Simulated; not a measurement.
Effect of Mg on a S site (antisite), symmetric start on MgS

Take an 8-atom supercell of MgS in the rock salt structure (space group Fm-3m, No. 225; a = 5.203 Å) at its relaxed geometry as the base.

The change: one S atom is replaced by Mg, atoms relaxed at fixed cell.

Computed with r2SCAN, no spin-orbit coupling. k-mesh 5×5×5 (Γ-centred); smearing 0.01 eV (Fermi–Dirac).

- Pressure: 8.1 GPa (base 0.0 GPa)
- Energy gained by relaxation: 0.00 eV
- Largest displacement of a host atom from its site in the perfect cell: 0.00 Å
- Mean distance from the defect site to its nearest host atoms: 2.60 Å (base 2.60 Å)

Cost of the whole job for the changed cell (relaxation, final SCF and bands): roughly 27 core-seconds.

The magnetic state is the one reached from the starting moments. The cell is small, so the values are those of an ordered compound at a high defect concentration; dilute-limit values will differ. The mesh was chosen for an insulator and is coarse for the gapless case. Every atom of this cell sits on a site fixed by symmetry, so the zero displacement and zero relaxation energy are forced and don't show that the defect leaves its surroundings undistorted; the structure may be a saddle. The defect cell is spin-polarised and ends with 0.3 μB, a fractional moment that hangs on the mesh and smearing.
